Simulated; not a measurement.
Results of r²SCAN-D4 (plane waves, PAW) for SrO2 (I4/mmm, No. 139; cell taken from a computed entry).

Numerical settings: plane-wave cutoff 500 eV, 16×16×16 k mesh, gaussian smearing 0.02 eV, scalar-relativistic PAW data made under PBE.

Computed at the level's own relaxed cell.

### Question
Estimate the volume per atom, lattice constant a, c axis length and band gap that the calculation returns.

### Answer

- volume per atom = 13.81 Å³/atom
- lattice constant a = 3.530 Å
- c axis length = 6.651 Å
- band gap = 3.48 eV (on the SCF k mesh)

Note: the relaxation could not lower the start's symmetry, so the cell can be a saddle point above a distorted one.

Spin–orbit coupling is not included.

Static lattice: no zero-point or thermal effects.

It cost around 3.0 core-minutes (rough) of CPU time.
